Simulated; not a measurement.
## HfN under a change: uniaxial strain ε_zz = −1.00 %

Base system: HfN in the rock salt structure (space group Fm-3m, No. 225; a = 4.548 Å; relaxed with 0.1 eV smearing). Axes: x, y, z lie along the cube axes.

It is then changed as follows: uniaxial strain ε_zz = −1.00 %, all other strain components held at zero, atoms relaxed at fixed cell.

The values are results of PBE/PAW, no SOC, not measurements. Γ-centred 22×22×22 mesh, Fermi–Dirac width 0.1 eV.

```csv
quantity,base,changed,shift
volume per atom,11.76 Å³,11.64 Å³,-0.12 Å³
space group,Fm-3m (No. 225),I4/mmm (No. 139),–
shortest interatomic distance,2.274 Å,2.251 Å,-0.023 Å
energy relative to the base (free energy F),0 meV/atom,+2.2 meV/atom,+2.2 meV/atom
"pressure (mean of the normal stresses, compression positive)",0.0 GPa,2.8 GPa,+2.8 GPa
band gap,zero,zero,–
"stress (xx, yy, zz, yz, xz, xy; compression positive)",–,"(1.1, 1.1, 6.1, 0.0, 0.0, 0.0) GPa",–
```

Final structure:

```
CELL_PARAMETERS angstrom
      0.00000     2.27408     2.25134
      2.27408     0.00000     2.25134
      2.27408     2.27408     0.00000
ATOMIC_POSITIONS crystal
  Hf 0.00000 0.00000 0.00000
  N  0.50000 0.50000 0.50000
```

No phonon test of stability was made. All final runs are without spin polarisation. An odd electron count without spin: HfN.
